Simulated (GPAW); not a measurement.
GPAW 25.7.0, DFT, PBE, plane waves, PAW datasets of gpaw-data 1.0.1: Si (from the phase in space group 206, mp-168) (Si8), 8 atoms. Basis and mesh were picked for this test and aren't claimed converged.

```yaml
cell: 5.76, 5.76, 5.76 Å; 109.5, 109.5, 109.5°
task: scf
mode.name: pw
mode.ecut: 350 eV
xc: PBE
k mesh: 4×4×4
kpts.gamma: true
occupations.name: fermi-dirac
occupations.width: 0.02 eV
convergence.density (electrons an electron): 1e-05
maxiter: 150
parallel.kpt: 2
parallel.band: 1
parallel.domain: 1
parallel.sl_auto: false
parallel.augment_grids: true
eigensolver.name: dav (default)
eigensolver.niter: 2 (default)
mixer.method: separate (default)
convergence.eigenstates (eV² an electron): 4e-08 (default)
convergence.energy (eV an electron): 0.0005 (default)
k-points after symmetry: 14
bands: 24
electrons: 32
plane_waves: 2214
coarse_grid: 25*25*25
symmetry_operations: 6
```

Settings of this run: mixer.backend = fft, mixer.beta = 0.05, mixer.nmaxold = 5, mixer.weight = 50; 2 ranks.

```
iteration  energy (eV)  log10 change of eigenstates  log10 change of density
---------  -----------  ---------------------------  -----------------------
2           -42.196095                        -2.12                    -0.83
3           -43.177199                        -1.04                    -0.84
4           -42.131763                        -2.13                    -0.85
5           -42.132952                        -3.51                    -1.31
6           -41.922401                        -2.23                    -1.27
7           -41.938294                        -4.20                    -2.05
8           -41.920772                        -3.58                    -1.81
9           -41.919400                        -3.97                    -2.35
10          -41.919427                        -5.51                    -3.31
11          -41.919494                        -6.14                    -3.18
12          -41.919622                        -6.07                    -3.01
13          -41.919449                        -5.86                    -2.85
14          -41.919482                        -4.84                    -3.14
15          -41.919366                        -5.40                    -2.86
16          -41.919370                        -6.88                    -3.94
17          -41.919363                        -7.44                    -4.01
18          -41.919396                        -6.28                    -3.92
19          -41.919378                        -7.19                    -3.52
20          -41.919386                        -7.76                    -3.88
21          -41.919368                        -6.81                    -3.67
22          -41.919368                        -8.79                    -4.43
23          -41.919368                        -9.91                    -4.52
24          -41.919368                        -9.37                    -4.55
25          -41.919368                        -9.71                    -4.65
26          -41.919365                        -7.88                    -4.72
27          -41.919368                        -8.01                    -4.24
28          -41.919368                        -9.69                    -4.95
29          -41.919368                       -10.10                    -4.96
30          -41.919368                        -9.98                    -5.06
```

It converged after 30 SCF iterations.

Task: Which change of one setting makes this cycle converge in far fewer steps?

Result: Several could match; the one computed here: mixer.beta = 0.2 (11 SCF iterations), all else kept. The other changes of this size gave: mixer.backend = broyden (28); mixer.backend = pulay (default) (33). The change moves the result by: energy under 0.001 meV/atom, forces (largest component) 0.20 meV/Å. Counts are of single runs.
